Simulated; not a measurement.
Base system: RbCl in the rock salt structure (space group Fm-3m, No. 225; a = 6.698 Å). Axes: x, y, z lie along the cube axes.

Structures relaxed with PBE (PAW, no spin-orbit coupling).

Base:

Simulated powder pattern, Cu Kα1, λ = 1.54056 Å (kinematic, ideal powder, no thermal factors, no anomalous dispersion; the 10 strongest lines at most, above 2 %, up to 2θ = 90°):

```json
[
 {"2θ (°)": "22.98", "I/Imax (%)": "30", "hkl": "(111)"},
 {"2θ (°)": "26.60", "I/Imax (%)": "100", "hkl": "(200)"},
 {"2θ (°)": "37.97", "I/Imax (%)": "74", "hkl": "(220)"},
 {"2θ (°)": "44.84", "I/Imax (%)": "17", "hkl": "(311)"},
 {"2θ (°)": "46.95", "I/Imax (%)": "26", "hkl": "(222)"},
 {"2θ (°)": "54.78", "I/Imax (%)": "12", "hkl": "(400)"},
 {"2θ (°)": "61.90", "I/Imax (%)": "33", "hkl": "(420)"},
 {"2θ (°)": "68.58", "I/Imax (%)": "24", "hkl": "(422)"},
 {"2θ (°)": "81.17", "I/Imax (%)": "7.6", "hkl": "(440)"},
 {"2θ (°)": "87.26", "I/Imax (%)": "16", "hkl": "(442)"}
]
```

After one change:

Simulated powder pattern, Cu Kα1, λ = 1.54056 Å (kinematic, ideal powder, no thermal factors, no anomalous dispersion; the 10 strongest lines at most, above 2 %, up to 2θ = 90°):

```json
[
 {"2θ (°)": "22.77", "I/Imax (%)": "45"},
 {"2θ (°)": "25.85", "I/Imax (%)": "54"},
 {"2θ (°)": "26.60", "I/Imax (%)": "100"},
 {"2θ (°)": "37.42", "I/Imax (%)": "77"},
 {"2θ (°)": "37.97", "I/Imax (%)": "37"},
 {"2θ (°)": "44.73", "I/Imax (%)": "17"},
 {"2θ (°)": "46.50", "I/Imax (%)": "40"},
 {"2θ (°)": "60.39", "I/Imax (%)": "18"},
 {"2θ (°)": "61.53", "I/Imax (%)": "17"},
 {"2θ (°)": "68.23", "I/Imax (%)": "24"}
]
```

Q: Name the change that was made.
A) isotropic strain −5.71 %
B) isotropic strain −0.84 %
C) uniaxial strain ε_zz = +2.85 %
D) biaxial strain −3.15 %, plane normal [001], relaxed out of plane

A: C, uniaxial strain ε_zz = +2.85 %. Its volume per atom is 38.63 Å³ against 37.56 Å³, and its space group is I4/mmm (No. 139).

Stability against distortions was not tested.
